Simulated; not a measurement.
System: spinel HgCr2O4. Method: revPBE (plane waves, PAW).

Numerical settings: plane-wave cutoff 520 eV, 8×8×8 k mesh, Fermi–Dirac smearing 0.01 eV, spin-polarised with parallel moments, scalar-relativistic PAW data made under PBE.

Energies at three volumes about the minimum:

| V (Å³/atom) | E − E_lowest (meV/atom) |
|---|---|
| 12.056 | 2.35 |
| 12.302 | 0.00 |
| 12.548 | 2.18 |

Fit a parabola by hand: where is the minimum, and what is the bulk modulus?

Slopes: (0.00 − 2.35)/(12.302 − 12.056) = -9.553 and (2.18 − 0.00)/(12.548 − 12.302) = 8.862 meV/Å³. Curvature E″ = 2 × (8.862 − (-9.553))/(12.548 − 12.056) = 74.858 meV/Å⁶. From the middle of the first interval, the slope vanishes at V0 = 12.1790 − (-9.553)/74.858 = 12.307 Å³/atom. B = V0 E″ = 12.307 × 74.858 meV/Å³ × 0.1602 GPa per meV/Å³ = 148 GPa. The full Birch–Murnaghan fit to all volumes gives V0 = 12.302 Å³/atom and B0 = 147 GPa.

Note: the magnetic order was assumed, not searched for or taken from measurement; the volume lies 7 % above that of the published cell; functionals without U or exact exchange can leave correlated insulators metallic, so the missing gap need not be real.

The program is an electronic-structure code.
